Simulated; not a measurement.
A run: BN with a change (biaxial strain +1.00 %, plane normal [001], relaxed out of plane); PBE (plane waves to 420 eV, PAW, no SOC).

Input:

Input:
```yaml
crystal:
  lattice:
    - [2.5886688862, 0, 0]
    - [0, 2.5886688862, 0]
    - [1.2943344431, -1.2943344431, 1.8032801951]
  atoms:
    - { symbol: B, position: [0, 0, 0] }
    - { symbol: N, position: [0.75, 0.75, 0.5] }
basis: { ecutwfc: 420, ecutrho_ratio: 4, xc_grid: 2, fft_grid_basis: typed }
kpoints: { mp_grid: { grid: [16, 16, 16] } }
hamiltonian:
  xc: pbe
  dispersion: none
  pseudopotentials: { kind: paw }
scf: { occupations: { method: fermi_dirac, width: 0.05 } }
relax: { f_tol: 0.005, max_steps: 50, cell: { stress_tol: 0.01, fix: [a, b, gamma] } }
output: { forces: true, stress: true }
checkpoint: { write: state.ck, write_every: 1000 }
```

Output (explanatory and most iteration lines left out):

```
Relaxation: its limit of steps is 50 (relax.max_steps)
Pseudopotential: B, paw, valence charge 3
Pseudopotential: N, paw, valence charge 5
Crystal: 2 atoms, lattice volume = 12.084 Å³
Basis set: ecut = 420 eV, 259 PW (Γ), exchange–correlation on 36×36×36 points (8 copies of the dense FFT grid, shifted against one another)
Bands: 8, of which v1, the nominal top of the filled ones, is band 4 counted from 1 (3 counted from 0)
Symmetry: 8 space group operations
Space group: I-4m2 (ITA 119), of the structure as read, at distance tolerance 2.3e-5 Å
k-points: 349 of 4096 (time reversal used)
Functional: x = pbe(κ = 0.804, μ = 0.2195149727645171), c = pbe(β = 0.06672455060314922)
SCF iter   1: F=—  HF=-542.269368 eV  |F-HF|=—  |Δ(HF+E_count)|=         —  Δρ=1.72e-3  dr2=2.05e-4  ethr=1.77e-3  ⟨swp⟩=4.3  Hψ=17710  notcnv=0
SCF iter   2: F=—  HF=-542.269468 eV  |F-HF|=—  |Δ(HF+E_count)|=   1.00e-4  Δρ=8.68e-4  dr2=2.67e-5  ethr=2.56e-6  ⟨swp⟩=2.2  Hψ=6918  notcnv=0
SCF 1 converged in 6 iterations: F = -542.269518 eV  dr2 = 6.61e-11
relax step   1: F+E_penalty+E_count = -542.26951823 eV  Δ(F+E_penalty+E_count) = +0.000e0 eV  max|allowed force component| = 1.180e-16 eV/Å  Δτ_max = 0.0000 Å  P = -5.380 GPa  Ω = 12.084 Å³  fix = [a, b, gamma]  reactions: a -8.318, b -8.318 GPa  (6 SCF iters, dr2 threshold 1.00e-7 eV, accepted)
[... steps on the carried basis left out ...]
relax step   5: F+E_penalty+E_count = -542.26953849 eV  Δ(F+E_penalty+E_count) = +1.234e-6 eV  max|allowed force component| = 2.732e-16 eV/Å  Δτ_max = 0.0000 Å  P = -5.615 GPa  Ω = 12.092 Å³  energy of the carried Pulay correction = -1.241e-6 eV  fix = [a, b, gamma]  reactions: a -8.422, b -8.422 GPa  (2 SCF iters, dr2 threshold 3.55e-10 eV, accepted)
Crystal: 2 atoms, lattice volume = 12.092 Å³
SCF iter   1: F=—  HF=-542.269537 eV  |F-HF|=—  |Δ(HF+E_count)|=         —  Δρ=1.72e-6  dr2=2.21e-10  ethr=7.19e-9  ⟨swp⟩=3.0  Hψ=26818  notcnv=0
SCF iter   2: F=—  HF=-542.269541 eV  |F-HF|=—  |Δ(HF+E_count)|=   3.76e-6  Δρ=7.47e-7  dr2=4.27e-11  ethr=2.77e-12  ⟨swp⟩=2.0  Hψ=4188  notcnv=0
SCF 6 converged in 4 iterations: F = -542.269541 eV  dr2 = 1.46e-13
SCF converged after 4 iterations
Free energy (F): -542.269541 eV
Internal energy: -542.269541 eV  (E = F + TS)
E sigma→0 (E₀):  -542.269541 eV
Fermi energy:    13.010910 eV
--- Forces (eV/Å), atoms counted from 1 ---
  atom   1  B     -0.00000000     0.00000000     0.00000000
  atom   2  N      0.00000000    -0.00000000    -0.00000000
--- Stress (GPa, compression-positive) ---
       -8.422039       0.000000       0.000000
        0.000000      -8.422039      -0.000000
        0.000000      -0.000000       0.000369
  P = ⅓ Tr σ = -5.6146 GPa (-56.146 kbar)
--- Relaxed structure (4 steps of the walk, 4 accepted, 2 SCFs on fresh bases) ---
  cell:  # Å, volume = 12.0923 Å³
    - [2.5886688862, 0.0, -2.824370076238454e-33]
    - [0.0, 2.5886688862, 0.0]
    - [1.2943344431, -1.2943344431, 1.80449171535535]
  atoms:
    - { symbol: B, position: [-7.439846612497351e-35, 0.0, 0.0] }
    - { symbol: N, position: [0.75, 0.75, 0.5000000000000001] }
```

No phonon test of stability was made. The cell was made from BN in the zinc blende structure (space group F-43m, No. 216) by this change: biaxial strain +1.00 %, plane normal [001], relaxed out of plane.
